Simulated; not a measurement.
Defect migration in Al2ZnTe4 (I-4): interstitial H, charge state +1. Calculation: PBE, PAW (plane waves to 420 eV).

56-site cell at the relaxed PBE lattice, the Γ point alone, smearing 0.01 eV, spin-restricted, no finite-size correction. Energies are static. Spin-orbit coupling is left out. The charge state is imposed; whether it is stable for some Fermi level was not computed. Sites that were not tried may lie lower.

The step: a concerted move, in which H travels most; the atom moves 2.50 Å along (-0.20, -0.34, -0.06) of the unit cell; the moving atom starts with neighbours Te at 1.70 Å and ends with Te at 1.70 Å. On the band's own sampling the forward barrier is 0.46 eV. Harmonic modes of the moving H atom alone, all others held, come from finite differences of 0.015 Å. The saddle point's order was not checked.

Q: Give the atom's modes at both geometries.

A: start 11.9, 13.4, 56.0 THz; saddle point 10.0i, 16.9 and 24.4 THz.

Q: What attempt frequency and zero-point change of the barrier follow from these modes alone, and what classical rate at 700 K?

A: ν = (11.9 × 13.4 × 56.0) / (16.9 × 24.4) ≈ 22 THz. The zero-point energy changes the barrier by h/2 × (41.3 − 81.3) THz = -0.083 eV. The classical rate is ν exp(−0.46/0.0603) ≈ 1e10 s⁻¹. One atom's modes give a rough prefactor, not that of the whole cell.
